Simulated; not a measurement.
AuSn (P6_3/mmc), PBEsol, DFPT electron-phonon coupling, linearised Boltzmann equation: phonon-limited resistivity 13.9 μΩ·cm at 300 K along z (a = (4.34, 0.00, 0.00) Å; b = (-2.17, 3.76, 0.00) Å; c = (0.00, 0.00, 5.53) Å), 18.7 μΩ·cm at 400 K, current-weighted mean free path 10.1 nm, Drude plasma energy 6.86 eV.

Estimate the resistivity of a 40 nm square wire with diffuse walls from ρ ≈ ρ₀(1 + 3ℓ/4d).

1 + 0.75 × 10.1/40 = 1.19, so ρ ≈ 16.5 μΩ·cm and a line 1 μm long has 103 Ω. The formula is the free-electron limit for d well above ℓ; grain boundaries add to it.

Estimate the electronic thermal conductivity at 300 K by the Wiedemann-Franz law (L₀ = 2.44×10⁻⁸ W·Ω/K²).

L₀T/ρ = 2.44×10⁻⁸ × 300/(13.9×10⁻⁸) = 52.7 W/(m·K). Inelastic scattering puts the true Lorenz number somewhat under L₀ near and below the Debye temperature.

What temperature coefficient of resistance follows, and how does it compare with 1/T?

(ρ₄₀₀ − ρ₃₀₀)/(100 K × ρ₃₀₀) = 3.45×10⁻³ K⁻¹, against 1/T = 3.33×10⁻³ K⁻¹ for a resistivity proportional to T. It lies higher because phonons are still being populated at 300 K; impurities would add a constant and lower it.

A metal at this level (no band gap). Only scattering by harmonic phonons is included (no impurities, grain boundaries, electron-electron scattering or thermal expansion). Spin-orbit coupling is left out, which matters with elements this heavy. The squared frequency of the phonon mode least converged on the k mesh is uncertain by about 27 %. Halving the electron mesh (24x24x16) moves the resistivity by up to 6 % at 300 K, the mean free path by up to 6 %. Smearing 0.20 eV; phonons on a 4x4x3 q mesh, which this run doesn't test.

Formula and space group known from diffraction (Crystallography Open Database), not checked to be the room-temperature form: AuSn (P6_3/mmc).
